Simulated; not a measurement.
Related cells compared by their work function (top / bottom face where they differ).

Cell A: a slab of Al (fcc, Fm-3m) cut along (111), 80 atoms, hexagonal cell of 11.43 Å (113.1 Å²), symmetry P-3m1 within 0.02 Å, 9.4 Å thick under 16 Å of vacuum, in-plane vectors held at the crystal's; planes from bottom to top: Al16 × 5; all atoms within 0.5 Å of the crystal's sites, so no reconstruction; spin state with PBE: run without spin, k-point mesh 4×4×1.
```yaml
crystal:
  lattice:
    - [11.42845, 0.00000, 0.00000]
    - [5.71423, 9.89733, 0.00000]
    - [0.00000, 0.00000, 25.33129]
  atoms:
    - { symbol: Al, position: [0.91667, 0.16667, 0.31421] }
    - { symbol: Al, position: [0.16667, 0.16667, 0.31421] }
    - { symbol: Al, position: [0.41667, 0.16667, 0.31421] }
    - { symbol: Al, position: [0.66667, 0.16667, 0.31421] }
    - { symbol: Al, position: [0.91667, 0.41667, 0.31421] }
    - { symbol: Al, position: [0.16667, 0.41667, 0.31421] }
    - { symbol: Al, position: [0.41667, 0.41667, 0.31421] }
    - { symbol: Al, position: [0.66667, 0.41667, 0.31421] }
    - { symbol: Al, position: [0.91667, 0.66667, 0.31421] }
    - { symbol: Al, position: [0.16667, 0.66667, 0.31421] }
    - { symbol: Al, position: [0.41667, 0.66667, 0.31421] }
    - { symbol: Al, position: [0.66667, 0.66667, 0.31421] }
    - { symbol: Al, position: [0.91667, 0.91667, 0.31421] }
    - { symbol: Al, position: [0.16667, 0.91667, 0.31421] }
    - { symbol: Al, position: [0.41667, 0.91667, 0.31421] }
    - { symbol: Al, position: [0.66667, 0.91667, 0.31421] }
    - { symbol: Al, position: [0.00000, 0.00000, 0.40791] }
    - { symbol: Al, position: [0.25000, 0.00000, 0.40791] }
    - { symbol: Al, position: [0.50000, 0.00000, 0.40791] }
    - { symbol: Al, position: [0.75000, 0.00000, 0.40791] }
    - { symbol: Al, position: [0.00000, 0.25000, 0.40791] }
    - { symbol: Al, position: [0.25000, 0.25000, 0.40791] }
    - { symbol: Al, position: [0.50000, 0.25000, 0.40791] }
    - { symbol: Al, position: [0.75000, 0.25000, 0.40791] }
    - { symbol: Al, position: [0.00000, 0.50000, 0.40791] }
    - { symbol: Al, position: [0.25000, 0.50000, 0.40791] }
    - { symbol: Al, position: [0.50000, 0.50000, 0.40791] }
    - { symbol: Al, position: [0.75000, 0.50000, 0.40791] }
    - { symbol: Al, position: [0.00000, 0.75000, 0.40791] }
    - { symbol: Al, position: [0.25000, 0.75000, 0.40791] }
    - { symbol: Al, position: [0.50000, 0.75000, 0.40791] }
    - { symbol: Al, position: [0.75000, 0.75000, 0.40791] }
    - { symbol: Al, position: [0.08333, 0.08333, 0.50000] }
    - { symbol: Al, position: [0.33333, 0.08333, 0.50000] }
    - { symbol: Al, position: [0.58333, 0.08333, 0.50000] }
    - { symbol: Al, position: [0.83333, 0.08333, 0.50000] }
    - { symbol: Al, position: [0.08333, 0.33333, 0.50000] }
    - { symbol: Al, position: [0.33333, 0.33333, 0.50000] }
    - { symbol: Al, position: [0.58333, 0.33333, 0.50000] }
    - { symbol: Al, position: [0.83333, 0.33333, 0.50000] }
    - { symbol: Al, position: [0.08333, 0.58333, 0.50000] }
    - { symbol: Al, position: [0.33333, 0.58333, 0.50000] }
    - { symbol: Al, position: [0.58333, 0.58333, 0.50000] }
    - { symbol: Al, position: [0.83333, 0.58333, 0.50000] }
    - { symbol: Al, position: [0.08333, 0.83333, 0.50000] }
    - { symbol: Al, position: [0.33333, 0.83333, 0.50000] }
    - { symbol: Al, position: [0.58333, 0.83333, 0.50000] }
    - { symbol: Al, position: [0.83333, 0.83333, 0.50000] }
    - { symbol: Al, position: [0.91667, 0.16667, 0.59209] }
    - { symbol: Al, position: [0.16667, 0.16667, 0.59209] }
    - { symbol: Al, position: [0.41667, 0.16667, 0.59209] }
    - { symbol: Al, position: [0.66667, 0.16667, 0.59209] }
    - { symbol: Al, position: [0.91667, 0.41667, 0.59209] }
    - { symbol: Al, position: [0.16667, 0.41667, 0.59209] }
    - { symbol: Al, position: [0.41667, 0.41667, 0.59209] }
    - { symbol: Al, position: [0.66667, 0.41667, 0.59209] }
    - { symbol: Al, position: [0.91667, 0.66667, 0.59209] }
    - { symbol: Al, position: [0.16667, 0.66667, 0.59209] }
    - { symbol: Al, position: [0.41667, 0.66667, 0.59209] }
    - { symbol: Al, position: [0.66667, 0.66667, 0.59209] }
    - { symbol: Al, position: [0.91667, 0.91667, 0.59209] }
    - { symbol: Al, position: [0.16667, 0.91667, 0.59209] }
    - { symbol: Al, position: [0.41667, 0.91667, 0.59209] }
    - { symbol: Al, position: [0.66667, 0.91667, 0.59209] }
    - { symbol: Al, position: [0.00000, 0.00000, 0.68579] }
    - { symbol: Al, position: [0.25000, 0.00000, 0.68579] }
    - { symbol: Al, position: [0.50000, 0.00000, 0.68579] }
    - { symbol: Al, position: [0.75000, 0.00000, 0.68579] }
    - { symbol: Al, position: [0.00000, 0.25000, 0.68579] }
    - { symbol: Al, position: [0.25000, 0.25000, 0.68579] }
    - { symbol: Al, position: [0.50000, 0.25000, 0.68579] }
    - { symbol: Al, position: [0.75000, 0.25000, 0.68579] }
    - { symbol: Al, position: [0.00000, 0.50000, 0.68579] }
    - { symbol: Al, position: [0.25000, 0.50000, 0.68579] }
    - { symbol: Al, position: [0.50000, 0.50000, 0.68579] }
    - { symbol: Al, position: [0.75000, 0.50000, 0.68579] }
    - { symbol: Al, position: [0.00000, 0.75000, 0.68579] }
    - { symbol: Al, position: [0.25000, 0.75000, 0.68579] }
    - { symbol: Al, position: [0.50000, 0.75000, 0.68579] }
    - { symbol: Al, position: [0.75000, 0.75000, 0.68579] }
```

Cell B: a slab of Al (fcc, Fm-3m) cut along (111), 96 atoms, hexagonal cell of 11.43 Å (113.1 Å²), symmetry P3m1 within 0.02 Å, 10.1 Å thick under 16 Å of vacuum, in-plane vectors held at the crystal's; planes from bottom to top: Al16 × 5 | O16; added, foreign or displaced atoms, above the top plane: 16 times O bound to 3 Al at 1.80 Å; spin state with PBE: run without spin, k-point mesh 4×4×1.
```
Al5O
1.0
   11.42845     0.00000     0.00000
    5.71423     9.89733     0.00000
    0.00000     0.00000    26.07954
Al O
80 16
Direct
  0.91667   0.16667   0.30557
  0.16667   0.16667   0.30557
  0.41667   0.16667   0.30557
  0.66667   0.16667   0.30557
  0.91667   0.41667   0.30557
  0.16667   0.41667   0.30557
  0.41667   0.41667   0.30557
  0.66667   0.41667   0.30557
  0.91667   0.66667   0.30557
  0.16667   0.66667   0.30557
  0.41667   0.66667   0.30557
  0.66667   0.66667   0.30557
  0.91667   0.91667   0.30557
  0.16667   0.91667   0.30557
  0.41667   0.91667   0.30557
  0.66667   0.91667   0.30557
  0.00000   0.00000   0.39628
  0.25000   0.00000   0.39628
  0.50000   0.00000   0.39628
  0.75000   0.00000   0.39628
  0.00000   0.25000   0.39628
  0.25000   0.25000   0.39628
  0.50000   0.25000   0.39628
  0.75000   0.25000   0.39628
  0.00000   0.50000   0.39628
  0.25000   0.50000   0.39628
  0.50000   0.50000   0.39628
  0.75000   0.50000   0.39628
  0.00000   0.75000   0.39628
  0.25000   0.75000   0.39628
  0.50000   0.75000   0.39628
  0.75000   0.75000   0.39628
  0.08333   0.08333   0.48563
  0.33333   0.08333   0.48563
  0.58333   0.08333   0.48563
  0.83333   0.08333   0.48563
  0.08333   0.33333   0.48563
  0.33333   0.33333   0.48563
  0.58333   0.33333   0.48563
  0.83333   0.33333   0.48563
  0.08333   0.58333   0.48563
  0.33333   0.58333   0.48563
  0.58333   0.58333   0.48563
  0.83333   0.58333   0.48563
  0.08333   0.83333   0.48563
  0.33333   0.83333   0.48563
  0.58333   0.83333   0.48563
  0.83333   0.83333   0.48563
  0.91667   0.16667   0.57426
  0.16667   0.16667   0.57426
  0.41667   0.16667   0.57426
  0.66667   0.16667   0.57426
  0.91667   0.41667   0.57426
  0.16667   0.41667   0.57426
  0.41667   0.41667   0.57426
  0.66667   0.41667   0.57426
  0.91667   0.66667   0.57426
  0.16667   0.66667   0.57426
  0.41667   0.66667   0.57426
  0.66667   0.66667   0.57426
  0.91667   0.91667   0.57426
  0.16667   0.91667   0.57426
  0.41667   0.91667   0.57426
  0.66667   0.91667   0.57426
  0.00000   0.00000   0.66600
  0.25000   0.00000   0.66600
  0.50000   0.00000   0.66600
  0.75000   0.00000   0.66600
  0.00000   0.25000   0.66600
  0.25000   0.25000   0.66600
  0.50000   0.25000   0.66600
  0.75000   0.25000   0.66600
  0.00000   0.50000   0.66600
  0.25000   0.50000   0.66600
  0.50000   0.50000   0.66600
  0.75000   0.50000   0.66600
  0.00000   0.75000   0.66600
  0.25000   0.75000   0.66600
  0.50000   0.75000   0.66600
  0.75000   0.75000   0.66600
  0.08333   0.83333   0.69378
  0.33333   0.83333   0.69378
  0.58333   0.83333   0.69378
  0.83333   0.83333   0.69378
  0.08333   0.08333   0.69378
  0.33333   0.08333   0.69378
  0.58333   0.08333   0.69378
  0.83333   0.08333   0.69378
  0.08333   0.33333   0.69378
  0.33333   0.33333   0.69378
  0.58333   0.33333   0.69378
  0.83333   0.33333   0.69378
  0.08333   0.58333   0.69378
  0.33333   0.58333   0.69378
  0.58333   0.58333   0.69378
  0.83333   0.58333   0.69378
```

Plane-wave PAW calculations with the program, its PAW set soft_1, cutoff 420 eV, 500 eV for r2SCAN. The structures are at rest with PBE, within the held lattices; other levels are single points on them. Neutral cells; Fermi-Dirac smearing of at most 0.10 eV in the solids, energies taken to zero width. The lattices are those relaxed with PBE, so at other levels the solids can be strained, which adds to the spread. Larger cells are relaxed from a start prepared with the learned potential CHGNet, on a coarser mesh till forces fall under 0.03 eV/Å, which some starts already meet. Cells are local rest points, mostly with their start's symmetry. No correction for cell size. A dispersion term ran beside these levels; it doesn't touch the electrons. Vacuum level less Fermi level; the slabs are metallic.

Q: Predict the work function (top / bottom face where they differ) (eV) of each cell with PBE.

A: 
```json
[
 {"system": "A", "PBE": "4.11"},
 {"system": "B", "PBE": "4.95 / 4.14"}
]
```

With PBE the top face's value of B exceeds that of A by 0.84 eV.

Q: How do the other levels compare?

A: 
```csv
system,r2SCAN
A,4.16
B,5.07 / 4.20
```

With r2SCAN the top face's value of B exceeds that of A by 0.91 eV.
